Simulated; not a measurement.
```
CELL_PARAMETERS angstrom
      5.42377     0.00000    -0.02777
      0.00000    10.84796     0.00000
     -0.02706     0.00000     5.39115
ATOMIC_POSITIONS crystal
  Ce 0.49628 0.37660 0.29531
  Hf 0.50840 0.87046 0.28251
  Ce 0.99750 0.37695 0.79612
  Ce 0.00125 0.87288 0.78987
  Ce 0.49750 0.12305 0.79612
  Ce 0.50125 0.62712 0.78987
  Ce 0.99628 0.12340 0.29531
  Hf 0.00840 0.62954 0.28251
  O  0.78115 0.51612 0.07544
  O  0.77054 0.00544 0.02683
  O  0.71393 0.48627 0.57476
  O  0.71276 0.98092 0.51940
  O  0.21393 0.01373 0.57476
  O  0.21276 0.51908 0.51940
  O  0.28115 0.98388 0.07544
  O  0.27054 0.49456 0.02683
  O  0.25284 0.26119 0.54560
  O  0.30426 0.76927 0.53366
  O  0.24192 0.24183 0.04484
  O  0.21916 0.73756 0.05167
  O  0.74192 0.25817 0.04484
  O  0.71916 0.76244 0.05167
  O  0.75284 0.23881 0.54560
  O  0.80426 0.73073 0.53366
```

Level of theory: PBE (plane waves to 420 eV, PAW). Scalar-relativistic, without spin–orbit coupling; the runs are not spin-polarised; PBE gaps are too small against experiment; cerium has no Hubbard term. Its k-point mesh 4×2×4, Fermi–Dirac width 0.01 eV.

Question: Give the composition and order of this alloy cell, and its volume, bond lengths and gap.

Answer: A 24-atom cell of (Hf,Ce)O2 started in the polar orthorhombic (Pca2_1) structure, site fractions Hf 0.250, Ce 0.750, short-range order 0.00 among the nearest mixed sites of the first mixed sublattice (0 is random, a negative value favours unlike neighbours), space group Pc at the end.
- volume per atom = 13.22 Å³
- Ce–O bonds (within 1.22 times the sum of covalent radii) = 2.366 Å on average, from 2.244 to 2.500 (48)
- Hf–O bonds (within 1.22 times the sum of covalent radii) = 2.314 Å on average, from 2.062 to 2.739 (16)
- check of the structure type = not passed: over a tenth of the atoms count other neighbours than the ideal type within 1.2 times their shortest bond (scaled by covalent radii), so no mixing enthalpy is given
- PBE gap over the mesh and listed points off it = 1.88 eV
